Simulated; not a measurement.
Base system: GaSb in the zinc blende structure (space group F-43m, No. 216; a = 6.213 Å). Axes: x, y, z lie along the cube axes.

Method: PBE, no spin-orbit coupling.

For the base:

The pressure is 0.0 GPa. The shortest interatomic distance is 2.690 Å and the band gap is zero.

One thing is altered: biaxial strain −2.08 %, plane normal [111], relaxed out of plane (Cartesian); in-plane vectors clamped, the third vector and the atoms free.

Task: What does the calculation give for the pressure after the change?

Result: The pressure (mean of the normal stresses, compression positive) goes from zero to 1.6 GPa.

Task: What does the calculation give for the shortest interatomic distance after the change?

Result: The shortest interatomic distance decreases by 0.0360 Å to 2.655 Å.

Task: Predict the new energy relative to the base.

Result: The energy rises by 9.0 meV/atom.

Task: Predict the new band gap.

Result: The band gap remains zero.

Spin-orbit coupling, missing from the scalar runs, can matter with Sb. Stability against distortions was not tested. The final runs are not spin-polarised. A zero or small gap of GaSb can be the functional's error rather than a property of the material.
